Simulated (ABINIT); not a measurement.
**A self-consistent single point of La5AgS8 (I-4, 14 atoms in the cell) with ABINIT**

Level of theory: PBEsol, norm-conserving pseudopotentials (PseudoDojo nc-sr-04 PBEsol standard) (plane waves; ABINIT 10.0.3).

Input as run:

```
# La5AgS8, PseudoDojo nc-sr-04 PBEsol standard
pp_dirpath "./"
pseudos "La.upf, Ag.upf, S.upf"
acell 3*1.0 Angstrom
rprim
        -4.3500050000    4.3500050000    4.3916800000
         4.3500050000   -4.3500050000    4.3916800000
         4.3500050000    4.3500050000   -4.3916800000
natom 14
ntypat 3
znucl 57 47 16
typat 1 1 1 1 1 2 3 3 3 3 3 3 3 3
xred
         0.3802500000    0.7650200000    0.8829100000
         0.2349800000    0.1178900000    0.6152300000
         0.8821100000    0.4973400000    0.1170900000
         0.5026600000    0.6197500000    0.3847700000
         0.7500000000    0.2500000000    0.5000000000
         0.0000000000    0.0000000000    0.0000000000
         0.1327700000    0.3923800000    0.8950500000
         0.6076200000    0.5026700000    0.7403900000
         0.4973300000    0.2377200000    0.1049500000
         0.7622800000    0.8672300000    0.2596100000
         0.9780500000    0.7261900000    0.6100000000
         0.2738100000    0.8838100000    0.2518600000
         0.1161900000    0.3680500000    0.3900000000
         0.6319500000    0.0219500000    0.7481400000
ecut 55
occopt 1
nband 64
kptopt 1
ngkpt 3 3 3
nshiftk 1
shiftk 0 0 0
nstep 60
toldfe 1.0e-09
prtwf 0
prtden 0
enunit 2
```

Output, abridged:

```
 Symmetries : space group I-4 (# 82); Bravais tI (body-center tetrag.)

 -outvars: echo values of preprocessed input variables --------
            acell      1.8897261329E+00  1.8897261329E+00  1.8897261329E+00 Bohr
             ecut      5.50000000E+01 Hartree
           enunit           2
              ixc     -116133
         kptrlatt        3    0    0      0    3    0      0    0    3
          kptrlen      4.28508667E+01
            natom          14
            nband          64
            ngfft          96      96      96
             nkpt           6
            nstep          60
             nsym           4
           ntypat           3
            rprim     -4.3500050000E+00  4.3500050000E+00  4.3916800000E+00
                       4.3500050000E+00 -4.3500050000E+00  4.3916800000E+00
                       4.3500050000E+00  4.3500050000E+00 -4.3916800000E+00
          spgroup          82
           toldfe      1.00000000E-09 Hartree
            typat      1  1  1  1  1  2  3  3  3  3  3  3  3  3
             xred      3.8025000000E-01  7.6502000000E-01  8.8291000000E-01
                       2.3498000000E-01  1.1789000000E-01  6.1523000000E-01
                       8.8211000000E-01  4.9734000000E-01  1.1709000000E-01
                       5.0266000000E-01  6.1975000000E-01  3.8477000000E-01
                       7.5000000000E-01  2.5000000000E-01  5.0000000000E-01
                       0.0000000000E+00  0.0000000000E+00  0.0000000000E+00
                       1.3277000000E-01  3.9238000000E-01  8.9505000000E-01
                       6.0762000000E-01  5.0267000000E-01  7.4039000000E-01
                       4.9733000000E-01  2.3772000000E-01  1.0495000000E-01
                       7.6228000000E-01  8.6723000000E-01  2.5961000000E-01
                       9.7805000000E-01  7.2619000000E-01  6.1000000000E-01
                       2.7381000000E-01  8.8381000000E-01  2.5186000000E-01
   [... lines left out ...]
                       6.3195000000E-01  2.1950000000E-02  7.4814000000E-01
            znucl       57.00000   47.00000   16.00000

== DATASET  1 ==================================================================

 Real(R)+Recip(G) space primitive vectors, cartesian coordinates (Bohr,Bohr^-1):
 R(1)= -8.2203181  8.2203181  8.2990725  G(1)=  0.0000000  0.0608249  0.0602477
 R(2)=  8.2203181 -8.2203181  8.2990725  G(2)=  0.0608249  0.0000000  0.0602477
 R(3)=  8.2203181  8.2203181 -8.2990725  G(3)=  0.0608249  0.0608249  0.0000000
 Unit cell volume ucvol=  2.2431938E+03 bohr^3
 Angles (23,13,12)=  1.09729772E+02  1.09729772E+02  1.08955346E+02 degrees

 getcut: wavevector=  0.0000  0.0000  0.0000  ngfft=  96  96  96
         ecut(hartree)=     55.000   => boxcut(ratio)=   2.01328

12 -116133 3 -1 1812                          pspcod,pspxc,lmax,lloc,mmax
     nproj     2     2     2     2

12 -116133 2 -1 1538                          pspcod,pspxc,lmax,lloc,mmax
     nproj     2     2     2     0

12 -116133 2 -1 1146                          pspcod,pspxc,lmax,lloc,mmax
     nproj     2     2     2     0

   2.96239999E+04                                ecore*ucvol(ha*bohr**3)

_setup2: Arith. and geom. avg. npw (full set) are   43704.852   43704.851
--- !BeginCycle
solver: {iscf: 7, nstep: 60, nline: 4, wfoptalg: 0, }
tolerances: {toldfe: 1.00E-09, }
...

     iter   Etot(hartree)      deltaE(h)  residm     vres2
 ETOT  1  -397.30063705969    -3.973E+02 5.158E-02 4.205E+05
 ETOT  2  -395.56076185425     1.740E+00 8.874E-02 5.799E+05
 ETOT  3  -415.82780618280    -2.027E+01 7.792E-02 8.989E+04
 ETOT  4  -418.42966577478    -2.602E+00 4.677E-02 3.238E+04
 ETOT  5  -419.23237616125    -8.027E-01 1.804E-02 1.054E+04
 ETOT  6  -419.37183044445    -1.395E-01 6.633E-03 6.947E+03
   [... 23 lines left out ...]
 ETOT 30  -419.61234894219    -2.742E-09 6.656E-05 5.777E-05
 ETOT 31  -419.61234894207     1.271E-10 5.067E-05 7.183E-05
 ETOT 32  -419.61234894375    -1.686E-09 5.768E-05 3.067E-05
 ETOT 33  -419.61234894409    -3.402E-10 4.529E-05 2.319E-05
 ETOT 34  -419.61234894444    -3.498E-10 5.186E-05 1.611E-05
 At SCF step   34, etot is converged :
  for the second time, diff in etot=  3.498E-10 < toldfe=  1.000E-09

 Cartesian components of stress tensor (hartree/bohr^3)
  sigma(1 1)=  1.21236816E-04  sigma(3 2)=  0.00000000E+00
  sigma(2 2)=  1.21236816E-04  sigma(3 1)=  0.00000000E+00
  sigma(3 3)=  1.19165408E-04  sigma(2 1)=  0.00000000E+00

 ----iterations are completed or convergence reached----

 reduced coordinates (array xred) for   14 atoms
       0.380250000000      0.765020000000      0.882910000000
       0.234980000000      0.117890000000      0.615230000000
       0.882110000000      0.497340000000      0.117090000000
       0.502660000000      0.619750000000      0.384770000000
       0.750000000000      0.250000000000      0.500000000000
       0.000000000000      0.000000000000      0.000000000000
       0.132770000000      0.392380000000      0.895050000000
       0.607620000000      0.502670000000      0.740390000000
       0.497330000000      0.237720000000      0.104950000000
       0.762280000000      0.867230000000      0.259610000000
       0.978050000000      0.726190000000      0.610000000000
       0.273810000000      0.883810000000      0.251860000000
       0.116190000000      0.368050000000      0.390000000000
       0.631950000000      0.021950000000      0.748140000000
 cartesian forces (eV/Angstrom) at end:
    1      0.00510698330389     0.00049123877321     0.01366059302621
    2      0.00049123877321    -0.00510698330389    -0.01366059302621
    3     -0.00510698330389    -0.00049123877321     0.01366059302621
    4     -0.00049123877321     0.00510698330389    -0.01366059302621
    5     -0.00000000000000     0.00000000000000    -0.00000000000000
    6     -0.00000000000000     0.00000000000000    -0.00000000000000
    7      0.01867365947789    -0.04148294195876     0.03063728680654
    8     -0.04148294195876    -0.01867365947789    -0.03063728680654
    9     -0.01867365947789     0.04148294195876     0.03063728680654
   10      0.04148294195876     0.01867365947789    -0.03063728680654
   11      0.02395528639545     0.01638311493897    -0.04080049746959
   [... lines left out ...]
 Fermi (or HOMO) energy (hartree) =   0.22884   Average Vxc (hartree)=  -0.38522
 Fermi (or HOMO) energy (eV) =   6.22704   Average Vxc (eV)= -10.48237
   [... lines left out ...]
  -9.14637   -9.07933   -9.06458   -9.06458   -8.98659   -8.94969   -8.92906   -8.92906
  -5.80040   -5.26959   -4.54008   -4.54008   -4.46488   -4.39722   -4.37712   -4.37712
   2.32281    2.59732    2.59732    2.60625    2.70038    2.82947    2.99980    3.36509
   3.62982    3.68751    3.68751    3.75433    3.96628    4.15172    4.15172    4.52298
   4.65121    4.65121    4.99056    5.03565    5.03565    5.19314    5.51741    5.55659
   5.55659    5.67016    5.89024    5.99075    5.99075    7.86974    8.13102    8.34074
 prteigrs : prtvol=0 or 1, do not print more k-points.

--- !EnergyTerms
comment             : Components of total free energy in Hartree
kinetic             :  1.27096968820932E+02
hartree             :  8.24947426910449E+01
xc                  : -9.00919473157301E+01
Ewald energy        : -3.05259117929232E+02
psp_core            :  1.32061704793621E+01
local_psp           : -2.75379933323278E+02
non_local_psp       :  2.83207676324590E+01
total_energy        : -4.19612348944442E+02
total_energy_eV     : -1.14182326995235E+04
band_energy         : -2.99205558567909E+01
...

-Cartesian components of stress tensor (GPa)         [Pressure= -3.5466E+00 GPa]
- sigma(1 1)=  3.56690967E+00  sigma(3 2)=  0.00000000E+00
- sigma(2 2)=  3.56690967E+00  sigma(3 1)=  0.00000000E+00
- sigma(3 3)=  3.50596676E+00  sigma(2 1)=  0.00000000E+00

 Calculation completed.
```

The run converged in 34 iterations.

The starting cell comes from a database of computed structures (which also holds hypothetical and non-ambient phases and stackings), without a prior relaxation at this level. With a pressure of about -4 GPa the cell is away from its equilibrium volume at this level.

Cost on one core of a shared machine: roughly 80 min.
